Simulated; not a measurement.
The reference is NbP in the CsCl type structure (space group Pm-3m, No. 221; a = 3.0793 Å; a hypothetical phase, not in the database extracts checked; relaxed with 0.1 eV smearing). Axes: x, y, z lie along the cube axes.

The values are results of PBEsol (plane waves to 420 eV, PAW, scalar-relativistic without spin-orbit coupling), not measurements.

Base values:

- Shortest interatomic distance = 266.7 pm
- Pressure = 0.0 GPa

Now apply this change: strain tensor (xx, yy, zz, yz, xz, xy) = (−2.44, +2.28, +0.35, +1.74, −1.26, +0.48) %, atoms relaxed at fixed cell.

Predict the new shortest interatomic distance and pressure.

The shortest interatomic distance shrinks by 6.0 pm to 260.7 pm; the pressure (mean of the normal stresses, compression positive) goes from zero to 0.2 GPa.

No phonon test of stability was made. All final runs are without spin polarisation.

The program is a code for electronic structure.
